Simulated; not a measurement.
This input is the reference run, ZrO2 (space group P4_2/nmc, No. 137), computed with PBEsol (plane waves to 420 eV, PAW, no spin-orbit coupling), earlier PAW set:

Input:
```yaml
crystal:
  lattice:
    - [3.584461124, 0, 0]
    - [0, 3.584461124, 0]
    - [0, 0, 5.1787230198]
  atoms:
    - { symbol: Zr, position: [0, 0, 0] }
    - { symbol: Zr, position: [0.5, 0.5, 0.5] }
    - { symbol: O, position: [0, 0.5, 0.2011557349] }
    - { symbol: O, position: [0, 0.5, 0.7011557349] }
    - { symbol: O, position: [0.5, 0, 0.2988442651] }
    - { symbol: O, position: [0.5, 0, 0.7988442651] }
basis: { ecutwfc: 420, ecutrho_ratio: 4, xc_grid: 2, fft_grid_basis: typed }
kpoints: { mp_grid: { grid: [13, 13, 9] } }
hamiltonian:
  xc: pbesol
  dispersion: none
  pseudopotentials: { paw: { folder: ./paw }, kind: paw }
scf: { occupations: { method: fermi_dirac, width: 0.0259 }, convergence: { dr2_threshold: 0.0000000006 } }
output: { forces: true, stress: true }
checkpoint: { write: state.ck, write_every: 1000 }
```

Write the input for this change: electron doping at 2.0×10^22 cm⁻³ (1.33 per cell), with a uniform compensating background, the atoms relaxed at fixed cell (forces to 0.005 eV/Å, at most 30 steps) and a 300 K Fermi–Dirac width.


Input:
```yaml
crystal:
  lattice:
    - [3.584461124, 0, 0]
    - [0, 3.584461124, 0]
    - [0, 0, 5.1787230198]
  atoms:
    - { symbol: Zr, position: [0, 0, 0] }
    - { symbol: Zr, position: [0.5, 0.5, 0.5] }
    - { symbol: O, position: [0, 0.5, 0.2011557349] }
    - { symbol: O, position: [0, 0.5, 0.7011557349] }
    - { symbol: O, position: [0.5, 0, 0.2988442651] }
    - { symbol: O, position: [0.5, 0, 0.7988442651] }
basis: { ecutwfc: 420, ecutrho_ratio: 4, xc_grid: 2, fft_grid_basis: typed }
kpoints: { mp_grid: { grid: [13, 13, 9] } }
hamiltonian:
  xc: pbesol
  dispersion: none
  pseudopotentials: { paw: { folder: ./paw }, kind: paw }
total_charge: -1.330762
scf: { occupations: { method: fermi_dirac, width: 0.0259 }, convergence: { dr2_threshold: 0.0000000006 } }
relax: { f_tol: 0.005, max_steps: 30 }
output: { forces: true, stress: true }
checkpoint: { write: state.ck, write_every: 1000 }
```
This is the input that was run.

Charged cell with a jellium background: band edges are those of the host's band count, energies are not comparable with the neutral cell, and many-body gap narrowing is missing. Whether these cells are dynamically stable was not tested. This is not the structure that ZrO2 has at room temperature and ambient pressure.
